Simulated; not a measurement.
Response to strain in BAs

Take BAs in the zinc blende structure (space group F-43m, No. 216) as the base.

```
CELL_PARAMETERS angstrom
      0.00000     2.36609     2.36609
      2.36609     0.00000     2.36609
      2.36609     2.36609     0.00000
ATOMIC_POSITIONS crystal
  B  0.00000 0.00000 0.00000
  As 0.25000 0.25000 0.25000
```

Strains are applied to the cell and any free atomic positions relax.

Level of theory: Kohn–Sham DFT with the LDA functional, run with PAW and 420 eV plane waves, without spin-orbit coupling.

Candidates:
(a) isotropic strain −3.00 %
(b) isotropic strain +0.50 %
(c) isotropic strain +1.00 %
(d) isotropic strain −2.50 %
(e) isotropic strain +2.00 %

Notes on the quantities. energy relative to the base: free energy F.

Problem. Order them by energy relative to the base, highest first.

Solution. (a) isotropic strain −3.00 % (+54 meV/atom), (d) isotropic strain −2.50 % (+37 meV/atom), (e) isotropic strain +2.00 % (+21 meV/atom), (c) isotropic strain +1.00 % (+5.3 meV/atom), (b) isotropic strain +0.50 % (+1.4 meV/atom)

Whether these cells are dynamically stable was not tested.
